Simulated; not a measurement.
**Si (diamond structure), cut as sphere centred on an atom, 35 atoms under the ending, 1.11 nm across, dimers on {100} faces where they fit, ended by OH**

Calculation: PBE (plane waves to 420 eV, PAW).

k-points: zone centre alone; occupations: Fermi-Dirac, 0.020 eV; spin polarisation not allowed. Spin-orbit coupling is left out.

Levels round the gap, from the highest filled one. The participation number counts the atoms that a level spreads over, the last column its weight on the outer atoms and the ending.

| level | E (eV) | participation number | weight |
|---|---|---|---|
| filled, level 189 | [?] | 36 | 0.91 |
| filled, level 190 | -0.41 | 37 | 0.99 |
| filled, level 191 | -0.25 | 39 | 0.85 |
| filled, level 192 | -0.22 | 30 | 0.86 |
| filled, level 193 | -0.15 | 39 | 0.86 |
| filled, level 194 | -0.11 | 36 | 0.96 |
| filled, level 195 | -0.06 | 25 | 0.98 |
| filled, level 196 | 0.00 | 28 | 0.96 |
| empty, level 197 | [?] | 58 | 0.85 |
| empty, level 198 | 2.35 | 47 | 0.91 |
| empty, level 199 | 2.38 | 48 | 0.91 |
| empty, level 200 | 2.44 | 50 | 0.92 |
| empty, level 201 | 2.66 | 44 | 0.84 |
| empty, level 202 | 2.73 | 48 | 0.87 |
| empty, level 203 | 2.76 | 47 | 0.84 |
| empty, level 204 | [?] | 53 | 0.91 |

### Question
Fill in the missing entries.

### Answer

- empty, level 197, E (eV): 1.59
- empty, level 204, E (eV): 2.77
- filled, level 189, E (eV): -0.67
